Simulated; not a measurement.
Step 1 of the relaxation of H interstitial started on Se in zinc-blende ZnSe, charge +1: positions (Å) and forces (eV/Å). Method: PBE, PAW (plane waves to 420 eV). 2×2×2 shifted k-points, no spin polarisation. The relaxation began from host sites, with small random moves. Other starts of this defect can end lower.

```
65
Lattice="11.4690 0.0000 0.0000 0.0000 0.0000 -11.4690 0.0000 11.4690 0.0000" Properties=species:S:1:pos:R:3:forces:R:3 pbc="T T T"
Zn     0.0468     0.0043    -0.0372   -0.2856   -0.3369    0.1568
Zn     0.0580     2.8782    -2.8782   -0.9137   -0.6785   -0.9152
Zn     2.8879     2.9074     0.0396    0.5590   -0.8308    0.2947
Zn     2.8728    -0.0068    -2.8694    0.0123   -0.0264    0.0685
Se     1.4022     4.3060    -1.4845   -0.0544   -0.3277    0.5039
Se     1.4382     1.4289    -4.2947    0.1155    0.0640   -0.0009
Se     4.3000     1.4355    -1.4249   -0.1642    0.1674   -0.0260
Se     4.2955     4.3044    -4.2945   -0.2113   -0.0843    0.1966
Zn    -0.0086     5.6838    -0.0309   -0.4427    1.2366    0.5456
Zn    -0.0041     8.6087    -2.8632   -0.0289    0.0477   -0.0422
Zn     2.8595     8.6052     0.0030    0.0010    0.0258    0.0898
Zn     2.8327     5.6893    -2.8481    1.2994    1.3107   -1.0692
Se     1.4327    10.0285    -1.4280    0.1381   -0.0689   -0.1774
Se     1.4365     7.1606    -4.3049   -0.0952   -0.2012    0.3365
Se     4.2974     7.1723    -1.4265   -0.3083   -0.3106   -0.0207
Se     4.3044    10.0436    -4.2996   -0.0584   -0.0743    0.0057
Zn    -0.0006    -0.0007    -5.7256   -0.1171    0.0127   -0.1028
Zn     0.0123     2.8837    -8.6581    0.0033   -0.1928    0.4301
Zn     2.8746     2.8702    -5.7302   -0.0739   -0.0354   -0.1098
Zn     2.8624    -0.0013    -8.5943    0.1993   -0.0843    0.0460
Se     1.4393     4.3006    -7.1751   -0.0640   -0.0582    0.0095
Se     1.4075     1.3799   -10.0410    0.2683    0.5518   -0.1319
Se     4.3014     1.4421    -7.1710   -0.0393   -0.0369    0.0315
Se     4.2971     4.2969   -10.0425   -0.0014    0.1716    0.0674
Zn    -0.0032     5.7429    -5.7351   -0.0487   -0.1005   -0.1097
Zn    -0.0030     8.5942    -8.6057   -0.0728    0.1255   -0.0022
Zn     2.8615     8.6075    -5.7307    0.1977    0.0601   -0.1066
Zn     2.8621     5.7311    -8.6083   -0.0037    0.0563    0.0972
Se     1.4369    10.0435    -7.1701   -0.0780   -0.0960    0.0758
Se     1.4298     7.1678   -10.0272   -0.0175   -0.2530   -0.2932
Se     4.2956     7.1618    -7.1717   -0.0201    0.0173    0.0139
Se     4.2991    10.0280   -10.0305   -0.0059    0.0656   -0.0519
Zn     5.7426    -0.0039     0.0008   -0.0205   -0.0425    0.0735
Zn     5.7353     2.8715    -2.8751    0.0830   -0.0781    0.0791
Zn     8.6263     2.8131    -0.0079   -0.1306    0.1062   -0.0865
Zn     8.5947    -0.0018    -2.8620   -0.0182   -0.0526   -0.1487
Se     7.1727     4.3022    -1.4413    0.0424   -0.1319    0.1474
Se     7.1736     1.4357    -4.3077   -0.0503    0.0229    0.1147
Se    10.0784     1.3929    -1.4431   -0.0050    0.3983   -0.0959
Se    10.0349     4.3070    -4.2943    0.1301   -0.0541    0.0745
Zn     5.7275     5.7313    -0.0047    0.1537    0.0067   -0.0071
Zn     5.7286     8.5972    -2.8723    0.0812    0.0589   -0.1287
Zn     8.6046     8.5934     0.0016    0.0042    0.0922    0.0915
Zn     8.5985     5.7333    -2.8589   -0.0396    0.0275   -0.0580
Se     7.1672    10.0349    -1.4426   -0.0232   -0.0722    0.0749
Se     7.1632     7.1607    -4.2998    0.0325    0.0208   -0.0107
Se    10.0372     7.1692    -1.4424    0.0953   -0.1461    0.0419
Se    10.0277    10.0353    -4.3056    0.0731   -0.0179    0.0608
Zn     5.7366     0.0044    -5.7269    0.0383   -0.0404   -0.0972
Zn     5.7328     2.8654    -8.5931    0.0745   -0.1020   -0.0367
Zn     8.5930     2.8675    -5.7324    0.1073   -0.0676   -0.0157
Zn     8.6003     0.0087    -8.6000    0.0520   -0.1155    0.0437
Se     7.1701     4.2922    -7.1669   -0.0439    0.0620   -0.0311
Se     7.1751     1.4280   -10.0350   -0.0553    0.0765   -0.0179
Se    10.0291     1.4397    -7.1659    0.1524    0.0964   -0.0875
Se    10.0805     4.2874   -10.0726   -0.3301   -0.0213    0.0155
Zn     5.7320     5.7403    -5.7409    0.0592    0.1450   -0.0549
Zn     5.7386     8.5970    -8.6082   -0.0317    0.0380    0.0939
Zn     8.6092     8.6029    -5.7394   -0.1082    0.0002   -0.0185
Zn     8.5967     5.7373    -8.5949    0.0272    0.0460   -0.0215
Se     7.1609    10.0309    -7.1711    0.0265    0.0328    0.0239
Se     7.1639     7.1657   -10.0278    0.0304   -0.1090   -0.1216
Se    10.0387     7.1712    -7.1759    0.0025   -0.0778    0.0434
Se    10.0430    10.0373   -10.0398    0.0253    0.0535   -0.0711
H      0.6097     3.4518    -0.5336   -0.1234   -0.2713    0.3208
```

The cell's energy here lies 1.06 eV above the relaxed end, reached after 9 steps.
